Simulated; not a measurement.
Start of a relaxation of (Al,In)As alloy cell Al5In3As8 (zinc blende start), prepared with a machine-learned potential:

```yaml
crystal:
  lattice:
    - [-5.89914, 5.89910, 5.89914]
    - [5.90199, -5.89910, 5.90199]
    - [5.89914, 5.89910, -5.89914]
  atoms:
    - { symbol: Al, position: [0.00609, 0.25000, 0.74698] }
    - { symbol: Al, position: [0.00024, 0.49153, 0.49593] }
    - { symbol: In, position: [0.99907, 0.74736, 0.25332] }
    - { symbol: Al, position: [0.25440, 0.00847, 0.75871] }
    - { symbol: Al, position: [0.00338, 0.01287, 0.00338] }
    - { symbol: Al, position: [0.24212, 0.25000, 0.49234] }
    - { symbol: Al, position: [0.24052, 0.48713, 0.24052] }
    - { symbol: In, position: [0.50170, 0.75264, 0.75596] }
    - { symbol: In, position: [0.25332, 0.74736, 0.99907] }
    - { symbol: In, position: [0.50173, 0.00498, 0.50173] }
    - { symbol: Al, position: [0.49234, 0.25000, 0.24212] }
    - { symbol: In, position: [0.74675, 0.49502, 0.74675] }
    - { symbol: Al, position: [0.49593, 0.49153, 0.00024] }
    - { symbol: In, position: [0.75596, 0.75264, 0.50170] }
    - { symbol: Al, position: [0.75871, 0.00847, 0.25440] }
    - { symbol: Al, position: [0.74698, 0.25000, 0.00609] }
    - { symbol: As, position: [0.24923, 0.48379, 0.99965] }
    - { symbol: As, position: [0.23214, 0.75000, 0.73214] }
    - { symbol: As, position: [0.24913, 0.01741, 0.51631] }
    - { symbol: As, position: [0.50353, 0.25000, 0.00138] }
    - { symbol: As, position: [0.25346, 0.25000, 0.25346] }
    - { symbol: As, position: [0.48171, 0.48259, 0.74890] }
    - { symbol: As, position: [0.48132, 0.73084, 0.48132] }
    - { symbol: As, position: [0.76586, 0.01621, 0.01544] }
    - { symbol: As, position: [0.51631, 0.01741, 0.24913] }
    - { symbol: As, position: [0.77009, 0.25000, 0.77009] }
    - { symbol: As, position: [0.74890, 0.48259, 0.48171] }
    - { symbol: As, position: [0.00048, 0.76916, 0.00048] }
    - { symbol: As, position: [0.73214, 0.75000, 0.23214] }
    - { symbol: As, position: [0.01544, 0.01621, 0.76586] }
    - { symbol: As, position: [0.00138, 0.25000, 0.50353] }
    - { symbol: As, position: [0.99965, 0.48379, 0.24923] }
```

Computed with PBE (plane waves to 420 eV, PAW). Spin–orbit coupling is left out. Its k-point mesh 3×3×3, Fermi–Dirac width 0.01 eV.

Held fixed: nothing of the cell; free forces relaxed under 0.03 eV/Å.

What does it relax into, and how much energy is released?

The energy falls by 0.119 eV, and the end has space group Fmm2, which the start had and the run cannot lower.

```yaml
crystal:
  lattice:
    - [-5.88664, 5.89309, 5.88664]
    - [5.89231, -5.89309, 5.89231]
    - [5.88664, 5.89309, -5.88664]
  atoms:
    - { symbol: Al, position: [0.00605, 0.25000, 0.75287] }
    - { symbol: Al, position: [0.99782, 0.49206, 0.49372] }
    - { symbol: In, position: [0.99741, 0.74968, 0.25213] }
    - { symbol: Al, position: [0.25166, 0.00794, 0.75576] }
    - { symbol: Al, position: [0.00681, 0.01233, 0.00681] }
    - { symbol: Al, position: [0.24419, 0.25000, 0.49914] }
    - { symbol: Al, position: [0.24448, 0.48767, 0.24448] }
    - { symbol: In, position: [0.49773, 0.75032, 0.75245] }
    - { symbol: In, position: [0.25213, 0.74968, 0.99741] }
    - { symbol: In, position: [0.50200, 0.00394, 0.50200] }
    - { symbol: Al, position: [0.49914, 0.25000, 0.24419] }
    - { symbol: In, position: [0.74805, 0.49606, 0.74805] }
    - { symbol: Al, position: [0.49372, 0.49206, 0.99782] }
    - { symbol: In, position: [0.75245, 0.75032, 0.49773] }
    - { symbol: Al, position: [0.75576, 0.00794, 0.25166] }
    - { symbol: Al, position: [0.75287, 0.25000, 0.00605] }
    - { symbol: As, position: [0.24919, 0.48759, 0.00077] }
    - { symbol: As, position: [0.23217, 0.75000, 0.73217] }
    - { symbol: As, position: [0.24892, 0.01457, 0.51399] }
    - { symbol: As, position: [0.50334, 0.25000, 0.00041] }
    - { symbol: As, position: [0.25520, 0.25000, 0.25520] }
    - { symbol: As, position: [0.48435, 0.48543, 0.74942] }
    - { symbol: As, position: [0.48444, 0.73378, 0.48444] }
    - { symbol: As, position: [0.76318, 0.01241, 0.01160] }
    - { symbol: As, position: [0.51399, 0.01457, 0.24892] }
    - { symbol: As, position: [0.76790, 0.25000, 0.76790] }
    - { symbol: As, position: [0.74942, 0.48543, 0.48435] }
    - { symbol: As, position: [0.00066, 0.76622, 0.00066] }
    - { symbol: As, position: [0.73217, 0.75000, 0.23217] }
    - { symbol: As, position: [0.01160, 0.01241, 0.76318] }
    - { symbol: As, position: [0.00041, 0.25000, 0.50334] }
    - { symbol: As, position: [0.00077, 0.48759, 0.24919] }
```
